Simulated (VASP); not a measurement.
**ZrC: stress against strain**

ZrC (rock salt, Fm-3m, 12.747 Å³/atom and stress up to 0.20 GPa in the relaxed cell, cube axes along x, y and z) under a strain ε along a cube axis (axis z), the other axes held. PBEsol in VASP (plane waves, PAW), 600 eV, 16×16×16 Γ-centred mesh, Methfessel-Paxton smearing 0.10 eV; ions are relaxed, or left where forces stay under 0.02 eV/Å, within the symmetry of each cell. Stress is positive for a compressed cell.

Here s stands for strain and y for stress zz.

| strain (%) | stress zz (GPa) |
|---|---|
| -1.50 | 7.79 |
| -1.00 | 4.96 |
| -0.50 | 2.31 |
| 0.00 | -0.20 |
| 0.50 | -2.55 |
| 1.00 | -4.79 |
| 1.50 | -6.91 |
| 3.00 | ? |

Fit y of the 7 rows that show it with a straight line. Means: s 0, y 0.087. About the means, the sum of products is -34.230 and the sum of squares of s is 7.0000; the slope is their ratio. Least squares gives y = 0.087 - 4.8900·s. Residuals (row less fit): 0.368, -0.017, -0.222, -0.287, -0.192, 0.013, 0.338; standard error 0.289 (degrees of freedom: 5). The slope gives the elastic constant C11 = about 490 GPa.

Q: What does the fit predict for y at s = 3.00, and how far is the calculated value from it?

A: y = 0.087 - 4.8900 × 3.0 = -14.583 GPa. The calculation gives -12.71 GPa, 1.873 GPa above the prediction (9.1 % of the range of y in the table). The row lies outside the fitted rows, so this is an extrapolation. From the scatter of the fitted rows alone, a prediction at this place has a standard error of 0.451 GPa, so the miss is 4.2 times that.

A polynomial of degree 2 through the 12 other runs of the series gives -12.47 there, so most of the miss is curvature that the fit leaves out. In a metal these values are sensitive to mesh and smearing; energies are taken to zero smearing, stresses follow the free energy. The runs aren't spin-polarised. Rows are the converged runs of the series near zero and its far end, less any whose ions stayed unrelaxed beside relaxed ones; series whose fitted rows scatter by over a few per cent of the range, as at a crossing or softening among them, aren't shown in this form. Most that stay on the fit to the last digits aren't either.
